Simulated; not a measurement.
Given:

```
CELL_PARAMETERS angstrom
      3.73665     0.00000     0.00000
      0.00000     3.73665     0.00000
      0.00000     0.00000     6.16274
ATOMIC_POSITIONS crystal
  Bi 0.00000 0.50000 0.78598
  Bi 0.50000 0.00000 0.21402
  O  0.00000 0.00000 0.00000
  O  0.50000 0.50000 0.00000
  F  0.50000 0.00000 0.63327
  F  0.00000 0.50000 0.36673
```

No spin polarisation.

Hole doping at 1.0×10^22 cm⁻³ (0.860 per cell), with a uniform compensating background at fixed cell and a 300 K Fermi–Dirac width.

Computed with PBEsol (plane waves to 420 eV, PAW, no spin-orbit coupling). k-mesh 13×13×8 (Γ-centred); smearing 0.0259 eV (Fermi–Dirac).

Question: What is the computed Fermi level relative to the doped band's edge (positive inside the band; to 0.05 eV)?

Answer: +0.20 eV.

Question: What gap between the host's bands does the calculation give?

Answer: 3.76 eV.

Charged cell with a jellium background: band edges are those of the host's band count, energies are not comparable with the neutral cell, and many-body gap narrowing is missing. With Bi present, leaving out spin-orbit coupling can change the band edges. No phonon test of stability was made. The cell was made from BiOF (space group P4/nmm, No. 129) by this change: holes 1.0×10^22 cm⁻³.

The program is a first-principles code.
